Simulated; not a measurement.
The starting structures come from a database of crystals and need not be the phases stable at ambient conditions.

By PBEsol, the system below comes out a metal.

Input:

```
GaNi3
1.0
    3.53654     0.00000     0.00000
    0.00000     3.53654     0.00000
    0.00000     0.00000     3.53654
Ga Ni
1 3
Direct
  0.00000   0.00000   0.00000
  0.50000   0.00000   0.50000
  0.00000   0.50000   0.50000
  0.50000   0.50000   0.00000
```

The cell is taken as given; by PBEsol it stands under a pressure of -1.5 GPa.

The current flows along the normal of the first two printed cell vectors, the (001) plane of the conventional cell. The run is non-magnetic (no spin polarisation), though semilocal functionals tend to make this nearly ferromagnetic metal a ferromagnet. No spin-orbit coupling; the value is a mean over 0.1 eV about the Fermi level.

Question: Give the ballistic conductance per area that the program with PBEsol yields.

Answer: 0.95 × 10¹⁵ S/m² for both spins.
